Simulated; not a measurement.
# Defect calculation: In on the Si site (In_Si) in 4H silicon carbide

Computed with PBE, PAW (plane waves to 420 eV). A supercell of 96 sites (3×2×1 repeats of a cell of 16 atoms) was used; the energies come from a 2×2×2 shifted sampling of its zone. Site at the start: the Si(k) site. Finite-size correction: monopole term and site-potential alignment. Dielectric constants: PBE linear response of the host. Host gap at this level: 2.22 eV. A cell of this size leaves errors of a few tenths of an eV. Levels are measured in PBE's own, too narrow, gap. Spin–orbit coupling is left out. Each state is the lowest found from its start.

Charges with a result: +1, 0, −1. Others weren't obtained, and one of them could lie lower, also by skipping a charge.

```
charge         moment (μB)  largest move off a lattice site (Å)  image correction with alignment (eV)  above the lowest spin state (eV)
------  ------------------  -----------------------------------  ------------------------------------  --------------------------------
+1*     not spin-polarised                                 0.25                                     –                              0.00
+1*                    0.0                                 0.25                                     –                              0.00
0                      1.0                                 0.25                                  0.00                              0.00
−1      not spin-polarised                                 0.26                                  0.02                              0.00
```

* At this level the carrier isn't localised at the defect: at charge +1 holes occupy the valence band. Such a state is shallow or no state of the defect, and this cell gives it no level.

Starting moments that weren't kept: charge +1 began with 2 μB and ended with 0.0.

Transition levels above the valence-band maximum: ε(0/−1) = 0.22 eV. On the lower envelope of the bound states, inside the gap: (0/−1) at 0.22 eV.

Flagged in the runs: a host whose relaxation on this sampling wasn't shown to rest, a strain field that reaches the edge of the cell.
